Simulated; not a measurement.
Input:

```yaml
crystal:
  lattice:
    - [2.84775, 0.00000, 0.00000]
    - [0.00000, 2.84775, 0.00000]
    - [1.42388, -1.42388, 2.05212]
  atoms:
    - { symbol: Li, position: [0.00000, 0.00000, 0.00000] }
    - { symbol: F, position: [0.50000, 0.50000, 0.00000] }
```

No spin polarisation.

Method: PBE/PAW, no spin-orbit coupling. Γ-centred 14×14×14 mesh, Fermi–Dirac width 0.05 eV.

Estimate the band gap.

8.90 eV.

Estimate the mean in-plane stress (compression positive).

+1.2 GPa.

The cells carry an imposed strain or load. Stability against distortions was not tested. The cell was made from LiF in the rock salt structure (space group Fm-3m, No. 225) by this change: biaxial strain −1.00 %, plane normal [001], relaxed out of plane.
